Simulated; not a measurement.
A structure of silicene on silicene on silicene on silicene on silicene (facing Si atop Si, held by symmetry; silicene a predicted or substrate-bound sheet, here free) off equilibrium:

```yaml
crystal:
  lattice:
    - [3.84708, 0.00000, 0.00000]
    - [-1.92354, 3.33167, 0.00000]
    - [0.00000, 0.00000, 33.60000]
  atoms:
    - { symbol: Si, position: [0.33333, 0.66667, 0.26786] }
    - { symbol: Si, position: [0.66667, 0.33333, 0.28095] }
    - { symbol: Si, position: [0.66667, 0.33333, 0.38065] }
    - { symbol: Si, position: [0.00000, 0.00000, 0.39375] }
    - { symbol: Si, position: [0.00000, 0.00000, 0.49345] }
    - { symbol: Si, position: [0.33333, 0.66667, 0.50655] }
    - { symbol: Si, position: [0.33333, 0.66667, 0.60625] }
    - { symbol: Si, position: [0.66667, 0.33333, 0.61935] }
    - { symbol: Si, position: [0.66667, 0.33333, 0.71905] }
    - { symbol: Si, position: [0.00000, 0.00000, 0.73214] }
```

The numbers are results of PBE+D3(BJ) (plane waves to 420 eV, PAW), not measurements. Spin–orbit coupling is left out. Its k-point mesh 12×12×1, Fermi–Dirac width 0.05 eV. A dipole correction is on.

Q: What forces act on the atoms (eV/Å, in the order given)?

A: 
| atom | Fx | Fy | Fz |
|---|---|---|---|
| Si1 | 0.000 | 0.000 | -0.179 |
| Si2 | 0.000 | 0.000 | 0.708 |
| Si3 | 0.000 | 0.000 | -0.791 |
| Si4 | 0.000 | 0.000 | 0.847 |
| Si5 | 0.000 | 0.000 | -0.868 |
| Si6 | 0.000 | 0.000 | 0.868 |
| Si7 | 0.000 | 0.000 | -0.847 |
| Si8 | 0.000 | 0.000 | 0.791 |
| Si9 | 0.000 | 0.000 | -0.708 |
| Si10 | 0.000 | 0.000 | 0.179 |
